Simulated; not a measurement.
Amorphous Nb40O100

Preparation: random packing, a CHGNet melt and quench, and a DFT relaxation. O atoms were pushed apart under 1.9 Å during the dynamics, to hinder bonds among them. The hot cell started wider than the set density and was brought back towards it in steps. It is the lowest in DFT energy of 4 quenches. It is a model cell: composition and starting density were chosen by hand, and all elements were melted together. No dispersion term was used.

Methods: PBE, scalar-relativistic without spin-orbit coupling; r2SCAN, scalar-relativistic without spin-orbit coupling. Geometry, pressure, stress and energy are those of the PBE run. Its sampling: a 2×2×2 Γ-centred mesh; Fermi-Dirac width 0.02 eV; no spin polarisation. Other functionals are single points at the zone centre (r2SCAN at 500 eV), free to take moments where seeds were set. At PBE the levels at the filled edge of the gap are localised (band-tail or defect states).

- Number of atoms in the cell: 140
- Density (held, not predicted): 4.30 g/cm³
- Volume per atom: 14.68 Å³
- Pressure on a 2×2×2 Γ-centred mesh: 0.72 GPa
- Largest force and stress component on that mesh (the relaxation ran on the zone centre alone): 0.03 eV/Å and 0.7 GPa
- Energy relative to Nb2O5 (C2/m) (lowest mix at this level among the phases computed, not always the ambient ones): 0.088 eV/atom
- Level gap on a 2×2×2 Γ-centred mesh (PBE): 2.62 eV
- Level gap at the zone centre (PBE): 2.65 eV
- Level gap at the zone centre (r2SCAN): 3.02 eV

Neighbours within Nb-Nb 3.12 Å, Nb-O 2.60 Å, O-O 1.58 Å count as bonded. Two cations that share two anions don't count as bonded, nor two that share one unless they lie closer than Nb-Nb 3.04 Å.

```
Property                                                                     Value
---------------------------------  -----------------------------------------------
Mean coordination of Nb by anions  5.53 (1 with 4, 19 with 5, 18 with 6, 2 with 7)
Mean coordination of O                                 2.21 (79 with 2, 21 with 3)
Mean Nb-O bond                               1.991 Å (spread 0.145 Å, 221 counted)
Bond angle at Nb                                         mean 104.6°, spread 27.8°
```

Its density started from a set value of 4.30 g/cm³. Cooling (nominally 98 K/ps over its main leg) ran many orders faster than in experiment, which tends to leave more defects and strain. A cell of this size samples the disorder only roughly. The volume was held where the preparation left it and the shape relaxed, at a PBE pressure of 0.7 GPa. Stress components on the final sampling reach 0.7 GPa.
